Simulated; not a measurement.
Model: C(111) 1x1 surface, 12 top atoms, 3 bilayers, bottom bilayer H-capped and fixed, every top atom capped by H; cell 7.5 x 8.7 Å; about 5 Å thick over the host's atoms, 36 atoms held. These are PBE-D3(BJ) (plane waves to 420 eV, PAW) values and carry that method's errors. k mesh 2 x 1 x 1. The slab states were run without spin polarisation. Results hold for this slab, coverage and mesh. All energies are electronic energies at 0 K, without vibrations. Each state was relaxed from one prepared geometry.

One SiF2 a cell is brought to C(111):H. Relaxed result near the molecule:

```csv
atom,x (Å),y (Å),z (Å)
H(14),-0.001,8.712,7.819
H(31),1.258,6.519,7.815
H(46),2.516,8.712,7.819
H(63),3.777,6.533,7.819
H(95),-1.262,6.532,7.818
Si(b0),1.270,6.329,10.122
F(b1),2.480,7.416,10.207
F(b2),-0.021,7.316,10.210
```

Task: What is the adsorption energy against the free SiF2 and the slab before, and how much of it is dispersion?

Result: -0.32 eV (negative: bound); the D3 term gives -0.29 eV of it. Its closest contacts to the rest of the cell: Si(b0)...H(31) 2.31 Å, F(b1)...H(46) 2.72 Å, F(b2)...H(14) 2.77 Å.
